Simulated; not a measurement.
Data:

Host crystal: hexagonal WC, a metal or without a clear band gap (PBE).

End structure of Cl on the 1x1 (0001) surface of hexagonal WC (cut with top plane W), one in a 2x2 cell, started at the site 'over C at depth 1.4 Å':

```xyz
29
Lattice="5.8441 0.0000 0.0000 -2.9221 5.0611 0.0000 0.0000 0.0000 28.0000" Properties=species:S:1:pos:R:3 pbc="T T T"
W      0.0000     0.0000     9.7753
W     -1.4610     2.5306     9.7753
W      2.9221     0.0000     9.7753
W      1.4610     2.5306     9.7753
C      1.4610     0.8435    11.1335
C      0.0000     3.3741    11.1335
C      4.3831     0.8435    11.1335
C      2.9221     3.3741    11.1335
W      0.0000     0.0000    12.5749
W     -1.4610     2.5306    12.5749
W      2.9221     0.0000    12.5749
W      1.4610     2.5306    12.5749
C      1.4610     0.8435    14.0102
C      0.0003     3.3743    14.0033
C      4.3831     0.8431    14.0033
C      2.9217     3.3743    14.0033
W     -0.0001    -0.0001    15.4234
W     -1.4610     2.5306    15.4203
W      2.9222    -0.0001    15.4234
W      1.4610     2.5307    15.4234
C      1.4610     0.8435    16.8967
C     -0.0075     3.3698    16.8655
C      4.3831     0.8522    16.8655
C      2.9296     3.3698    16.8655
W     -0.0455    -0.0263    18.2284
W     -1.4610     2.5306    18.2166
W      2.9676    -0.0263    18.2284
W      1.4610     2.5832    18.2284
Cl     1.4610     0.8435    20.0212
```

Slab: 29 atoms, 8.4 Å thick at the start under the adsorbate (thin: gaps and levels are the slab's own); k 6x6x1, smearing 0.1 eV, dipole-corrected; 12 atoms held, the rest relaxed; held to the start's symmetry, so lower structures may exist; no spin, no spin-orbit, no U, no dispersion correction. At the end it is bonded to 3 W. In PBE it is, or lies within 0.03 eV of, the lowest of the starts that converged.

A negative adsorption energy means that the adsorbate is more stable on the surface than in its reference.

Problem. What is the computed change of the work function (unnamed code with PBE)?

Solution. -0.88 eV

Problem. Predict the change of the step from the bottom to the top vacuum level, against the clean slab from PBE.

Solution. -0.86 eV

Problem. What is the computed adsorption energy against ½ Cl2(g) (PBE)?

Solution. -2.83 eV

Problem. Estimate the work function of the top face that PBE returns for this input.

Solution. 4.02 eV
